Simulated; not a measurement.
Base system: HgS (space group P3_221, No. 154; a = 4.1387 Å, c = 9.4079 Å; made of chains).

The other end (x = 1) is HgO (space group P3_221, No. 154; a model cell, its experimental status unchecked; made of chains): 16.48 Å³/atom, gap 1.44 eV; this end may not be an ambient phase.

Computed with PBEsol, PAW, 420 eV (no SOC).

It is then changed as follows: O replaces 33.3 % of the S, ordered in a cell of 12 atoms (starting symmetry C2) and fully relaxed.

Tabulated Pauling electronegativity and covalent radius: S 2.58, 1.05 Å; O 3.44, 0.66 Å.

Starting cell:

```xyz
12
Lattice="-4.0001 0.0000 0.0000 0.0000 -6.9284 0.0000 2.0001 3.4642 9.0929" Properties=species:S:1:pos:R:3 pbc="T T T"
Hg    -1.1597     0.0000     6.0620
Hg     0.8404    -3.4642     6.0620
Hg    -1.4202    -4.4685     3.0310
Hg     0.5798    -1.0043     3.0310
Hg    -3.4203    -5.9241     0.0000
Hg    -1.4202    -2.4599     0.0000
S     -2.0007     0.0000     1.5155
S     -0.0006    -3.4642     1.5155
S     -0.9997     1.7316     7.5775
O      1.0003    -1.7326     7.5775
S     -2.9998    -5.1958     4.5465
O     -0.9997    -1.7316     4.5465
```

### Question
What does the calculation give for the mean first-shell distances after the change?

### Answer
The mean first-shell distances comes out as S–Hg 2.353 Å (end compound 2.387 Å), O–Hg 2.041 Å (end compound 2.028 Å).

### Question
Predict the new gap character.

### Answer
The gap character (in this cell's own zone, which can be folded) amounts to indirect, Y₂ → Γ.

### Question
What happens to the mixing energy?

### Answer
The mixing energy comes out as +24 meV/atom (against an end that may be hypothetical).

Each cell is one ordered arrangement of few atoms, which overstates ordering effects compared with a random alloy. With Hg present, leaving out spin-orbit coupling can change the band edges. Stability against distortions was not tested. No dispersion term is included in the PBEsol runs. Labels are those of the standard path for the cell's own space group.
